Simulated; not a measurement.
Starting structure for the (11-21) surface of rhombohedral As in its 1x1 cell, outermost plane spacing 0.24 Å in the ideal cut.

```
CELL_PARAMETERS angstrom
      6.55171     0.00000     0.00000
     -3.27585    10.29279     0.00000
      0.00000     0.00000    26.50000
ATOMIC_POSITIONS crystal
  As 0.12252 0.57836 0.30846
  As 0.39437 0.45540 0.31738
  As 0.62814 0.25629 0.33184
  As 0.89999 0.13332 0.34077
  As 0.13377 0.93421 0.35523
  As 0.40562 0.81124 0.36415
  As 0.63940 0.61213 0.37861
  As 0.91125 0.48917 0.38754
  As 0.14502 0.29005 0.40200
  As 0.41688 0.16709 0.41092
  As 0.65065 0.96797 0.42538
  As 0.92250 0.84501 0.43431
  As 0.15628 0.64589 0.44877
  As 0.42813 0.52293 0.45769
  As 0.66191 0.32381 0.47215
  As 0.93376 0.20085 0.48108
  As 0.16753 0.00174 0.49554
  As 0.43939 0.87877 0.50446
  As 0.67316 0.67966 0.51892
  As 0.94501 0.55669 0.52785
  As 0.17879 0.35758 0.54231
  As 0.45064 0.23462 0.55123
  As 0.68442 0.03550 0.56569
  As 0.95627 0.91254 0.57462
  As 0.19004 0.71342 0.58908
  As 0.46190 0.59046 0.59800
  As 0.69567 0.39134 0.61246
  As 0.96752 0.26838 0.62139
  As 0.20130 0.06927 0.63585
  As 0.47315 0.94630 0.64477
  As 0.70693 0.74719 0.65923
  As 0.97878 0.62422 0.66816
  As 0.21255 0.42511 0.68262
  As 0.48441 0.30215 0.69154
```

Level of theory: PBE with D3(BJ) dispersion (plane waves to 420 eV, PAW).

Set-up: 34 atoms, 10.2 Å thick at the start (thin: gaps and levels are the slab's own); mesh 6x4x1; 0.1 eV smearing; dipole correction on; all atoms relaxed; symmetry of the start imposed; no spin, no spin-orbit, no U.

### Question
Which atoms move most when this structure relaxes, how far, and what energy is gained?

### Answer
the energy falls by 2.79 eV. Moves over a fifth of the largest (Å, atoms counted from 1):

| atom | Δx | Δy | Δz |
|---|---|---|---|
| As8 | -0.34 | -0.40 | 0.00 |
| As27 | 0.34 | 0.40 | 0.00 |
| As13 | 0.13 | 0.41 | -0.04 |
| As22 | -0.13 | -0.41 | 0.04 |
| As10 | -0.22 | -0.31 | -0.14 |
| As25 | 0.22 | 0.31 | 0.14 |
| As2 | -0.37 | 0.03 | 0.13 |
| As33 | 0.37 | -0.03 | -0.13 |
| As6 | -0.28 | -0.25 | 0.00 |
| As29 | 0.28 | 0.25 | 0.00 |
| As11 | 0.11 | 0.29 | -0.13 |
| As24 | -0.11 | -0.29 | 0.13 |
| As1 | -0.14 | 0.10 | 0.24 |
| As34 | 0.14 | -0.10 | -0.24 |
| As15 | 0.13 | 0.20 | 0.11 |
| As20 | -0.13 | -0.20 | -0.11 |
| As12 | -0.15 | 0.09 | -0.13 |
| As14 | -0.14 | 0.16 | -0.05 |
| As21 | 0.14 | -0.16 | 0.05 |
| As23 | 0.15 | -0.09 | 0.13 |
| As4 | -0.20 | 0.00 | 0.07 |
| As31 | 0.20 | 0.00 | -0.07 |
| As3 | -0.06 | 0.03 | 0.10 |
| As9 | -0.04 | 0.00 | -0.12 |
| As26 | 0.04 | 0.00 | 0.12 |
| As32 | 0.06 | -0.03 | -0.10 |

Path of the relaxation:

```tsv
step	E − E_final (eV)	largest force component (eV/Å)
1	2.794	0.860
2	1.424	0.459
4	0.476	0.405
5	0.247	0.412
6	0.064	0.215
7	0.013	0.080
9	0.000	0.020
10	0.000	0.020
```
